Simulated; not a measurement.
Here is the system:

```
CELL_PARAMETERS angstrom
      2.79403     0.00000     0.00000
     -1.39702     2.41970     0.00000
      0.00000     0.00000     4.45464
ATOMIC_POSITIONS crystal
  Ti 0.33333 0.66667 0.25000
  Ti 0.66667 0.33333 0.75000
```

Method: PBEsol, DFPT electron-phonon coupling, linearised Boltzmann equation (plane waves, PAW, scalar-relativistic). Condition of this run: hydrostatic pressure 15 GPa (the target of the relaxation). Geometry: relaxed with this functional, without spin-orbit coupling, then loaded as said.

Q: Predict λ, the logarithmic mean phonon energy and the superconducting Tc for μ* = 0.13 referred to 22 meV.

A: λ = 0.63, ħω_log = 17.3 meV, Tc 3.8 K from the anisotropic Eliashberg equations. μ* is a chosen number, and Tc is 6.5 K at 0.08 and 2.6 K at 0.16.

The cell is hcp (α) titanium, held in that phase under load; at this pressure the stable phase is ω, so these values aren't those of the stable phase. A metal at this level (no band gap). The phonons are harmonic. Spin-orbit coupling is left out. For metals of groups 4 to 10, Tc at these values of μ* can lie well above the measured one. Halving the electron mesh (36x36x20) moves the coupling by up to 2 %, Tc by up to 4 %. Smearing 0.20 eV; phonons on a 6x6x3 q mesh, which this run doesn't test.
